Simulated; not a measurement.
Antifluorite Li2O, relaxed (plane waves) with several semilocal functionals. Each gives its own volume and its own elastic constant C11:

```tsv
level	V0 (Å³/atom)	elastic constant C11 (GPa)	ln V0	ln C11
LDA	7.561	229.9	2.0230	5.4376
PBEsol	8.003	209.2	2.0798	5.3433
PBE	8.249	202.4	2.1101	5.3102
```

Fit a straight line to ln C11 against ln V0. What does it predict for r²SCAN, whose volume is 7.969 Å³/atom?

With x = ln V0 and y = ln C11: means 2.07097 and 5.36370; Σ(Δx Δy) = -0.005819, Σ(Δx²) = 0.003910, so the slope is -1.49. At x = 2.0756 the line gives y = 5.36370 + (-1.49) × (2.0756 − 2.07097) = 5.3568, or 212.0 GPa. The run with r²SCAN gives 218.6 GPa, +3.1 % from the line. The rows used scatter about it by up to 0.7 %, while the largest value lies 14 % above the smallest.

The program's density-functional and Hartree–Fock values are scalar-relativistic unless marked +SOC, with PAW data made under PBE.

The program is a quantum-chemistry and plane-wave code.
